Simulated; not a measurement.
# Ru: element substitutions

Base system: Ru in the hcp (Mg type) structure (space group P6_3/mmc, No. 194; a = 2.6919 Å, c = 4.2457 Å).

Each row replaces one element on all its sites; cell and atoms are relaxed.

Levels (PAW): PBEsol (420 eV, no SOC); r2SCAN (500 eV, no spin-orbit coupling); PBEsol+SOC (420 eV, spin-orbit coupling included).

Pressures by level, all at the geometries relaxed with PBEsol:

```csv
case,PBEsol,r2SCAN,PBEsol+SOC
base,0.0 GPa,4.4 GPa,0.1 GPa
Ru → Rh,0.0 GPa,4.5 GPa,0.2 GPa
Ru → S,0.0 GPa,4.6 GPa,0.0 GPa
Ru → Se,0.0 GPa,3.1 GPa,0.1 GPa
```

The other levels were not relaxed again; they use the same geometry. The spin-orbit shifts are approximate. A substituted structure can be a hypothetical phase: it was relaxed in the symmetry of its start and not tested for stability. No spin polarisation for Rh.
